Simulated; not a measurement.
**SiF₄ (I-43m, No. 217, 5 atoms in the cell): bulk modulus by level of theory**

No measured value is used here.

| level (code) | value (GPa) | cell (Å³/atom) |
|---|---|---|
| LDA | 13.9 | 13.54 |
| RPBE | 1.78 | 23.29 |
| PBEsol-D3(BJ) | 5.69 | 15.98 |
| rVV10 | 9.83 | 15.23 |
| r²SCAN | 7.68 | 15.46 |

LDA, RPBE, PBEsol-D3(BJ), rVV10, r²SCAN: the relaxation could not lower the start's symmetry, so the cell can be a saddle point above a distorted one. Each level is taken at its own relaxed cell. Cutoffs differ between the levels. The program's density-functional and Hartree–Fock values are scalar-relativistic unless marked +SOC, with PAW data made under PBE.

The program is a quantum-chemistry and plane-wave code.
